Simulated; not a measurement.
**Amorphous alumina (Al32O48)**

A CHGNet melt-quench gave the starting glass, which DFT then relaxed. O atoms were pushed apart under 1.9 Å during the dynamics, to hinder bonds among them. The hot cell started wider than the set density and was brought back towards it in steps. It is the lowest in DFT energy of 2 quenches. It is a model cell: composition and starting density were chosen by hand, and all elements were melted together. No dispersion term was used.

Methods: PBE, scalar-relativistic without spin-orbit coupling; r2SCAN, scalar-relativistic without spin-orbit coupling; HSE06, scalar-relativistic without spin-orbit coupling. Geometry, pressure, stress and energy are those of the PBE run. Its sampling: a 2×2×2 Γ-centred mesh; Fermi-Dirac width 0.02 eV; no spin polarisation. Other functionals are single points at the zone centre (r2SCAN at 500 eV; exact exchange cut at the cell's faces), free to take moments where seeds were set. At PBE the levels at the filled edge of the gap are localised (band-tail or defect states), and the nearest spread-out levels lie 4.0 eV apart at the zone centre.

| Property | Value |
|---|---|
| Number of atoms in the cell | 80 |
| Density (volume relaxed, without dispersion) | 2.86 g/cm^3 |
| Volume per atom | 79.8 bohr^3 |
| Pressure on a 2×2×2 Γ-centred mesh | 0.06 GPa |
| Largest force and stress component on that mesh (the relaxation ran on the zone centre alone) | 0.03 eV/Å and 0.1 GPa |
| Energy relative to corundum (lowest mix at this level among the phases computed, not always the ambient ones) | 13.5 kJ/mol-atom |
| Level gap on a 2×2×2 Γ-centred mesh (PBE) | 3.30 eV |
| Level gap at the zone centre (PBE) | 3.29 eV |
| Level gap at the zone centre (r2SCAN) | 3.89 eV |
| Level gap at the zone centre (HSE06) | 4.93 eV |

Cut-offs for bonds: Al-Al 2.66 Å, Al-O 2.22 Å, O-O 1.58 Å. Two cations that share two anions don't count as bonded, nor two that share one unless they lie closer than Al-Al 2.59 Å.

```yaml
Mean coordination of Al by anions: 4.41 (1 with 3, 17 with 4, 14 with 5)
Mean coordination of O: 2.94 (5 with 2, 41 with 3, 2 with 4)
Mean Al-O bond: 1.833 Å (spread 0.078 Å, 141 counted)
Bond angle at Al: mean 107.8°, spread 21.2°
```

Its density started from a set value of 2.97 g/cm³. The quench (nominally 340 K/ps over its main leg) was far faster than any real one, so the model tends to hold more defects than a real film. Values belong to this one cell and scatter from quench to quench. Volume and shape were free in the relaxation.
